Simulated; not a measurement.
Take KBr in the rock salt structure (space group Fm-3m, No. 225) as the base.

```
KBr
1.0
    0.00000     3.35273     3.35273
    3.35273     0.00000     3.35273
    3.35273     3.35273     0.00000
K Br
1 1
Direct
  0.00000   0.00000   0.00000
  0.50000   0.50000   0.50000
```

Cartesian axes are those of the cell as printed.

The values are results of plane-wave PAW DFT at the PBE level (unnamed code 420 eV), no spin-orbit coupling, not measurements.

Strains are applied to the cell and any free atomic positions relax.

One change was made to it. Results:

```tsv
quantity	base	after
energy relative to the base (free energy F)	0 meV/atom	+3.7 meV/atom
pressure (mean of the normal stresses, compression positive)	0.00 GPa	0.48 GPa
```

Q: Name the change that was made.
A) uniaxial strain ε_zz = −2.00 %
B) uniaxial strain ε_zz = −3.00 %
C) uniaxial strain ε_zz = −1.50 %

A: B, uniaxial strain ε_zz = −3.00 %. For comparison, the energy relative to the base in the other runs: uniaxial strain ε_zz = −1.50 % gives +0.9 meV/atom; uniaxial strain ε_zz = −2.00 % gives +1.6 meV/atom.

Stability against distortions was not tested.
